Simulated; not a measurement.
**wurtzite BeO: the defect F interstitial**

Computed with PBE, PAW (plane waves to 420 eV). The supercell holds 96 host sites (3×2×2 repeats of the orthorhombic cell, which is twice the primitive one), with a 2×2×2 shifted k-point sampling for the final energies. Site at the start: void with 3Be3O nearest. Energies of charged states are corrected for periodic images (point charge plus alignment at distant sites). Dielectric constants: PBE linear response of the host. Finite-size and sampling errors can reach tenths of an eV here.  Spin–orbit coupling is left out. Each state is the lowest found from its start.

In at least one state atoms left their starting sites on relaxation (a large move, or an atom on the emptied site), so the name describes the start.

The name describes the start; the neighbours show where the added atom ended.

```csv
charge,moment (μB),largest move off a lattice site (Å),neighbours of the added atom at the end (Å),image correction with alignment (eV)
+1,not spin-polarised,1.55,"Be 1.61, Be 1.61, O 2.03, Be 2.04",0.41
0,1.0,0.85,"Be 1.52, Be 1.57, O 1.86",0.00
−1,not spin-polarised,0.24,"Be 1.59, Be 1.59, Be 1.60",0.15
```

No other site or start that was run ended lower by more than 0.1 eV.

Transition levels above the valence-band maximum: ε(+1/0) = 2.08 eV; ε(0/−1) = 1.82 eV. On the lower envelope of the bound states, inside the gap: (+1/−1) at 1.95 eV; the others aren't thermodynamic.

Flagged in the runs: a host whose relaxation on this sampling wasn't shown to rest, a strain field that reaches the edge of the cell.
